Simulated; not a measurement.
A structure of La(Sc,Lu)O3 alloy cell La2LuScO6 (GdFeO3-type perovskite start) off equilibrium:

```xyz
20
Lattice="0.0000 0.0000 5.7758 5.9342 -0.0120 0.0000 -0.0167 8.2741 0.0000" Properties=species:S:1:pos:R:3 pbc="T T T"
La     3.2322     2.1317     0.0785
La     2.6853     6.1304     5.6973
La     5.6524     6.1244     2.9664
La     0.2651     2.1377     2.8094
Lu     0.0001     0.0000     0.0000
Lu     2.9672    -0.0060     2.8879
Sc     2.9588     4.1310     2.8879
Sc    -0.0083     4.1370     0.0000
O      1.7387     3.6663     1.1837
O      4.1788     4.5958     4.5921
O      1.2117     4.6018     4.0716
O      4.7058     3.6603     1.7042
O      4.7933     0.5234     1.7941
O      1.1242     7.7388     3.9816
O      4.0913     7.7327     4.6821
O      1.8262     0.5294     1.0938
O      5.6561     2.1091     5.1344
O      0.2613     6.1530     0.6413
O      3.2285     6.1470     2.2465
O      2.6890     2.1151     3.5292
```

Computed with PBE (plane waves to 420 eV, PAW). Spin–orbit coupling is left out. Its k-point mesh 4×4×3, Fermi–Dirac width 0.01 eV.

### Question
What forces act on the atoms (eV/Å, in the order given), and what is the pressure?

### Answer
```csv
atom,Fx,Fy,Fz
La1,0.086,-0.109,-0.060
La2,-0.086,0.109,0.060
La3,-0.086,0.109,-0.060
La4,0.086,-0.109,0.060
Lu5,-0.001,0.000,0.000
Lu6,-0.001,0.000,0.000
Sc7,0.000,0.000,0.000
Sc8,0.000,0.000,0.000
O9,-0.014,0.140,0.078
O10,0.014,-0.140,-0.078
O11,0.014,-0.140,0.078
O12,-0.014,0.140,-0.078
O13,0.040,0.036,-0.033
O14,-0.039,-0.036,0.034
O15,-0.039,-0.036,-0.033
O16,0.040,0.036,0.033
O17,0.054,0.214,-0.025
O18,-0.054,-0.214,0.025
O19,-0.054,-0.214,-0.025
O20,0.054,0.214,0.025
```

Pressure: 0.77 GPa.
